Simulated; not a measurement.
## L1₀ (CuAu-type) CoPt: properties by level of theory

Reference values: lattice constant a 2.694 Å (measured, temperature not stated, no zero-point or thermal correction, P4/mmm two-atom cell, a_fct/√2; as tabulated in Karoui et al. (2013), arXiv:1204.5845); lattice parameter c 3.707 Å (measured, temperature not stated, no zero-point or thermal correction; as tabulated in Karoui et al. (2013), arXiv:1204.5845); magnetic moment 1.6 μB (measured, temperature not stated, Co site, our sources range from 1.60 to 1.70; as tabulated in Paudyal et al. (2004), arXiv:cond-mat/0312215).

```csv
level (code),lattice parameter a (Å),lattice parameter c (Å),magnetic moment (μB)
BLYP,[?],3.798,1.96
PBEsol,2.658,3.665,[?]
r²SCAN,2.675,[?],2.20
```

Question: Fill in the missing entries.

Answer: 
- BLYP, lattice parameter a (Å): 2.743
- PBEsol, magnetic moment (μB): 1.87
- r²SCAN, lattice parameter c (Å): 3.732

Differences from the reference values (errors of the level alone only where the reference is corrected to a static lattice):

```
level   lattice constant a (%)  lattice parameter c (%)
------  ----------------------  -----------------------
BLYP                     +1.82                    +2.45
PBEsol                   -1.34                    -1.13
r²SCAN                   -0.71                    +0.67
```

Nearest: lattice constant a, not ranked (reference at room or unstated temperature); lattice parameter c, not ranked (reference at room or unstated temperature).

The program's density-functional and Hartree–Fock values are scalar-relativistic unless marked +SOC, with PAW data made under PBE.

Spin-polarised runs: BLYP (parallel moments), PBEsol (parallel moments), r²SCAN (parallel moments).

Differences are worked out from the printed values.

The computed numbers hold no vibrational or temperature effects.
